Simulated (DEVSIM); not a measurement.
Structure: TiN/Ta2O5/p-Ge capacitor, at 300 K.

| layer (left to right) | material | thickness (nm) | Na (cm⁻³) |
|---|---|---|---|
| 1 | Ta2O5 | 2.60 | - |
| 2 | Ge | 1900 | 9.8e16 |

Metal gate on the left, work function 4.7 eV. Fixed charge at the semiconductor interface 4e11 cm⁻² (in units of +e); no interface traps.

This is a model device: material constants are rounded textbook-type values typed into the input, and sizes, dopings and lifetimes were drawn at random. Values at 300 K.

| parameter | Ta2O5 | Ge |
|---|---|---|
| gap (eV) | 4.4 | 0.664 |
| affinity (eV) | 3.3 | 4 |
| permittivity | 24 | 16 |
| Nc (cm⁻³) | - | 1.04e19 |
| Nv (cm⁻³) | - | 6e18 |

Model (solved in DEVSIM): 1D Poisson equation in equilibrium, Boltzmann statistics, complete ionisation; no quantum confinement or tunnelling. Metal contacts follow the ideal Schottky-Mott rule: no Fermi-level pinning, no interface dipoles.

The substrate doping was swept, all else fixed.

```tsv
substrate doping (cm^-3)	minimum of the low-frequency capacitance (μF/cm²)	flat-band voltage (V)	threshold voltage (band bending 2φF) (V)
4.9e15	0.0591	0.21	0.50
9.8e15	0.0746	0.19	0.52
2e16	…	0.18	…
4.9e16	0.142	0.15	0.57
9.8e16	0.187	0.13	0.59
2e17	0.255	0.12	0.62
```

Problem. Some entries are withheld; supply them.

Solution. 
- 2e16, minimum of the low-frequency capacitance (μF/cm²): 0.0987
- 2e16, threshold voltage (band bending 2φF) (V): 0.54
